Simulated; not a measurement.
```yaml
crystal:
  lattice:
    - [7.26807, 0.00000, 0.00000]
    - [0.00000, 6.82890, 0.00000]
    - [0.00000, 0.00000, 12.71576]
  atoms:
    - { symbol: Cd, position: [0.99578, 0.00798, 0.00123] }
    - { symbol: S, position: [0.00439, 0.38443, 0.99978] }
    - { symbol: Cd, position: [0.67088, 0.50798, 0.00123] }
    - { symbol: S, position: [0.66228, 0.88443, 0.99978] }
    - { symbol: Cd, position: [0.49655, 0.00789, 0.16583] }
    - { symbol: S, position: [0.50343, 0.38451, 0.16583] }
    - { symbol: Cd, position: [0.17012, 0.50789, 0.16583] }
    - { symbol: S, position: [0.16323, 0.88451, 0.16583] }
    - { symbol: Cd, position: [0.99578, 0.00798, 0.33042] }
    - { symbol: S, position: [0.00439, 0.38443, 0.33187] }
    - { symbol: Cd, position: [0.67088, 0.50798, 0.33042] }
    - { symbol: S, position: [0.66228, 0.88443, 0.33187] }
    - { symbol: Mg, position: [0.50652, 0.98956, 0.49458] }
    - { symbol: Se, position: [0.49712, 0.36875, 0.49912] }
    - { symbol: Mg, position: [0.16015, 0.48956, 0.49458] }
    - { symbol: Se, position: [0.16954, 0.86875, 0.49912] }
    - { symbol: Mg, position: [0.00242, 0.99153, 0.66583] }
    - { symbol: Se, position: [0.00058, 0.37063, 0.66583] }
    - { symbol: Mg, position: [0.66424, 0.49153, 0.66583] }
    - { symbol: Se, position: [0.66609, 0.87063, 0.66583] }
    - { symbol: Mg, position: [0.50652, 0.98956, 0.83707] }
    - { symbol: Se, position: [0.49712, 0.36875, 0.83253] }
    - { symbol: Mg, position: [0.16015, 0.48956, 0.83707] }
    - { symbol: Se, position: [0.16954, 0.86875, 0.83253] }
```

These are PBE (plane waves to 420 eV, PAW) values and carry that method's errors. Spin–orbit coupling is left out; PBE gaps are too small against experiment. Its k-point mesh 4×4×2, Fermi–Dirac width 0.01 eV.

### Question
This cell holds two materials in layers. Name them, and give its gap.

### Answer
A (11-20) superlattice of 3 layers of CdS and 3 of MgSe (both in the wurtzite type), in-plane lattice that of CdS; the cell holds Cd6S6Mg6Se6 (MgSe held in this type, which need not be the stable form).
- strain of bulk MgSe held on this lattice, in plane and along the normal: -1.43 and -0.52 %, then +1.05 %
- PBE gap of the superlattice over the mesh and listed points off it: 1.76 eV
